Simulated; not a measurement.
Band-edge transport in semiconductors and insulators: KTaO3 (Pm-3m) under several functionals (unnamed code without spin-orbit coupling). The PBE cell:

```cif
data_KO3Ta
_chemical_formula_sum 'K1 Ta1 O3'
_space_group_name_H-M_alt 'Pm-3m'
_space_group_IT_number 221
_space_group_name_Hall '-P 4 2 3'
_cell_length_a 4.02439
_cell_length_b 4.02439
_cell_length_c 4.02439
_cell_angle_alpha 90.000
_cell_angle_beta 90.000
_cell_angle_gamma 90.000
loop_
_atom_site_label
_atom_site_type_symbol
_atom_site_symmetry_multiplicity
_atom_site_Wyckoff_symbol
_atom_site_fract_x
_atom_site_fract_y
_atom_site_fract_z
_atom_site_occupancy
K1 K 1 b 0.50000 0.50000 0.50000 1
Ta1 Ta 1 a 0.00000 0.00000 0.00000 1
O1 O 3 d 0.00000 0.00000 0.50000 1
```

| Functional | cell relaxed with | volume (Å³/atom) | band gap | electron conductivity mass | hole conductivity mass | Seebeck coefficient, n-type 1e19 cm⁻³ |
|---|---|---|---|---|---|---|
| PBE | PBE | 13.04 | 2.16 eV | 0.45 mₑ | 2.1 mₑ | -375 μV/K |
| PBEsol | PBEsol | 12.66 | 2.14 eV | 0.43 mₑ | 2.0 mₑ | -365 μV/K |
| r2SCAN | PBEsol | 12.66 | … | … | … | … |

**Question.** Given the cheaper levels, estimate the r2SCAN row.

**Answer.** 
- r2SCAN, band gap: 2.64 eV
- r2SCAN, electron conductivity mass: 0.45 mₑ
- r2SCAN, hole conductivity mass: 1.99 mₑ
- r2SCAN, Seebeck coefficient, n-type 1e19 cm⁻³: -375 μV/K

For the band gap, PBE gives 2.16 eV and r2SCAN 2.64 eV: PBE lies 18 % below.

Masses are for dilute carriers at 300 K, harmonic means over directions unless an axis is named. Seebeck coefficients are for the stated density at 300 K, with one relaxation time for all states and whether or not that doping can be reached. Spin-orbit coupling is left out.
